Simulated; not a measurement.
Consider a 16-atom supercell of ZnSiP2 in the chalcopyrite structure (space group I-42d, No. 122; a = 5.378 Å, c = 10.466 Å) at its relaxed geometry.

All numbers come from an electronic-structure code, r2SCAN, PAW, cutoff 500 eV, no spin-orbit coupling.

For the base:

- Pressure: 0.0 GPa

One thing is altered: a neutral H interstitial (started 2.16 Å from the nearest host atom), atoms relaxed at fixed cell, starting from a slightly rattled geometry.

Task: What does the calculation give for the final site of the added atom after the change?

Result: The final site of the added atom comes out as 1 P at 1.67 Å and 1 Zn at 1.86 Å (bent).

Task: Estimate the effect on the pressure.

Result: The pressure goes from zero to 1.0 GPa.

Other magnetic orders, which the real material may have, were not ruled out. In so small a cell the defect repeats every few ångströms: this is an ordered compound, not a dilute defect. A case with no gap was solved on a k-mesh chosen for an insulator, which is coarse for it. Starting moments died away, wholly or in part, for H interstitial (started 2.16 Å from the nearest host atom); another magnetic solution may exist. The defect cell is spin-polarised and ends with 0.1 μB.
